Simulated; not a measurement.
(Al,Ti)N: Al5Ti3N8

A 32-atom cell of (Al,Ti)N started in the rock salt structure, site fractions Al 0.625, Ti 0.375, short-range order -0.24 in the first shell of the mixed sites (0 is random, a negative value favours unlike neighbours), space group P4/mmm at the end, an ordered arrangement.

The numbers are results of PBE (plane waves to 420 eV, PAW), not measurements. Spin–orbit coupling is left out; the runs are not spin-polarised. Its k-point mesh 4×4×4, Fermi–Dirac width 0.05 eV.

- volume per atom = 8.99 Å³
- Al–N bonds = 2.070 Å on average, from 2.005 to 2.095 (60)
- N–Ti bonds = 2.096 Å on average, from 2.077 to 2.147 (36)
- structure type = still rock salt, slightly distorted: each metal atom keeps six N neighbours and each N atom six metal neighbours

```yaml
crystal:
  lattice:
    - [-4.15249, 4.17105, 4.15248]
    - [4.15249, -4.17106, 4.15249]
    - [4.15249, 4.17106, -4.15249]
  atoms:
    - { symbol: Al, position: [0.00000, 0.25229, 0.75229] }
    - { symbol: Ti, position: [0.00000, 0.50000, 0.50000] }
    - { symbol: Al, position: [0.00000, 0.74771, 0.24770] }
    - { symbol: Ti, position: [0.25000, 0.00000, 0.75000] }
    - { symbol: Ti, position: [0.00000, 0.00000, 0.00000] }
    - { symbol: Al, position: [0.25229, 0.25229, 0.50000] }
    - { symbol: Al, position: [0.25000, 0.50000, 0.25000] }
    - { symbol: Al, position: [0.50000, 0.74771, 0.74770] }
    - { symbol: Al, position: [0.24770, 0.74771, 0.00000] }
    - { symbol: Ti, position: [0.50000, 0.00000, 0.50000] }
    - { symbol: Al, position: [0.50000, 0.25229, 0.25229] }
    - { symbol: Al, position: [0.75000, 0.50000, 0.75000] }
    - { symbol: Ti, position: [0.50000, 0.50000, 0.00000] }
    - { symbol: Al, position: [0.74770, 0.74771, 0.50000] }
    - { symbol: Ti, position: [0.75000, 0.00000, 0.25000] }
    - { symbol: Al, position: [0.75229, 0.25229, 0.00000] }
    - { symbol: N, position: [0.49147, 0.74147, 0.25000] }
    - { symbol: N, position: [0.50000, 0.00000, 0.00000] }
    - { symbol: N, position: [0.50853, 0.25853, 0.75000] }
    - { symbol: N, position: [0.75000, 0.50000, 0.25000] }
    - { symbol: N, position: [0.50000, 0.50000, 0.50000] }
    - { symbol: N, position: [0.75000, 0.74147, 0.99147] }
    - { symbol: N, position: [0.75000, 0.00000, 0.75000] }
    - { symbol: N, position: [0.00853, 0.25853, 0.25000] }
    - { symbol: N, position: [0.75000, 0.25853, 0.50853] }
    - { symbol: N, position: [0.00000, 0.50000, 0.00000] }
    - { symbol: N, position: [0.99147, 0.74147, 0.75000] }
    - { symbol: N, position: [0.25000, 0.00000, 0.25000] }
    - { symbol: N, position: [0.00000, 0.00000, 0.50000] }
    - { symbol: N, position: [0.25000, 0.25853, 0.00853] }
    - { symbol: N, position: [0.25000, 0.50000, 0.75000] }
    - { symbol: N, position: [0.25000, 0.74147, 0.49147] }
```
